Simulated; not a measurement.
Consider CaO in the rock salt structure (space group Fm-3m, No. 225; a = 4.7671 Å). Axes: x, y, z lie along the cube axes.

It is then changed as follows: tensor shear ε_xy = +1.14 % (engineering shear γ = 0.0228), atoms relaxed at fixed cell.

The values are results of PBEsol (PAW, spin-orbit coupling left out), not measurements.

**Question.** Give the band edges at the high-symmetry points of the new zone, measured from its valence-band maximum.

**Answer.** 
```csv
point,valence edge (eV),conduction edge (eV)
Γ,0.00,4.73
X,-0.36,3.50
F₂,-0.93,5.20
Σ₀,-0.93,5.20
Y₀,-0.76,4.95
U₀,-0.76,4.95
R,-1.29,7.12
W,-1.09,6.26
S,-1.21,7.06
T,-0.41,3.50
```

The gap is 3.50 eV, indirect, Γ → X.

The cells carry an imposed strain or load. No phonon test of stability was made. k-point labels follow each cell's own Brillouin zone.
